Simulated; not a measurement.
# BeSe: strain along the normal

BeSe (zinc blende, F-43m, 16.403 Å³/atom at rest) under an equal strain ε in the (111) plane with the normal axis free, as in a coherent film. LDA in a plane-wave DFT program (PAW, default set), 420 eV, 11×11×11 Γ-centred mesh, Fermi-Dirac smearing 0.05 eV; ions are relaxed within the symmetry of each cell.

Here s stands for strain and y for normal strain.

```
strain (%)  normal strain (%)
----------  -----------------
-1.25                    0.52
-0.83                    0.35
-0.42                    0.17
0.00                     0.00
0.42                    -0.18
0.83                    -0.34
1.25                    -0.52
2.50                        ?
```

### Question
Using a straight line, estimate the missing y at s = 2.50 from the other rows, showing the fit.

### Answer
Means: s 0, y 0.000. About the means, the sum of products is -2.0197 and the sum of squares of s is 4.8556; the slope is their ratio. Least squares gives y = 0.000 - 0.4160·s. Residuals (row less fit): 0.000, 0.005, -0.005, 0.000, -0.005, 0.005, 0.000; standard error 0.004 (degrees of freedom: 5). The slope, -0.42 ± 0.00, is the elastic response of the normal axis. At the withheld row, y = 0.000 - 0.4160 × 2.50 = -1.040%. The calculation gives -1.00%, 0.040% above the prediction (2.6 % of the range of y in the table). The row lies outside the fitted rows, so this is an extrapolation. The fitted rows scatter only by rounding.

One order more, fitted to all 13 runs of the series, follows each within 0.01, so the miss is the next term of a smooth law. Rows are the converged runs of the series near zero and its far end; series whose fitted rows scatter by over a few per cent of the range, as at a crossing or softening among them, aren't shown in this form. Most that stay on the fit to the last digits aren't either.
